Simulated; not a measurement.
Base system: ZrC in the rock salt structure (space group Fm-3m, No. 225; relaxed with 0.1 eV smearing).

```
CELL_PARAMETERS angstrom
      0.00000     2.35441     2.35441
      2.35441     0.00000     2.35441
      2.35441     2.35441     0.00000
ATOMIC_POSITIONS crystal
  Zr 0.00000 0.00000 0.00000
  C  0.50000 0.50000 0.50000
```

Cartesian axes are those of the cell as printed.

Computed with DFT with PBE, PAW potentials and a 420 eV plane-wave cutoff, no spin-orbit coupling.

Base values:

```
Quantity    Value
--------  -------
Pressure  0.0 GPa
```

Perturbation: compressive biaxial strain of 1.00 % in the plane normal to [001], as in epitaxy on a mismatched substrate; the out-of-plane cell vector and the atoms relax.

What does the calculation give for the energy relative to the base after the change?

The energy increases by 4.4 meV/atom.

How does this affect the out-of-plane strain?

The out-of-plane strain comes out as +0.46 %.

What does the calculation give for the pressure after the change?

The pressure (mean of the normal stresses, compression positive) goes from zero to 3.7 GPa.

No phonon test of stability was made. The final runs are not spin-polarised.
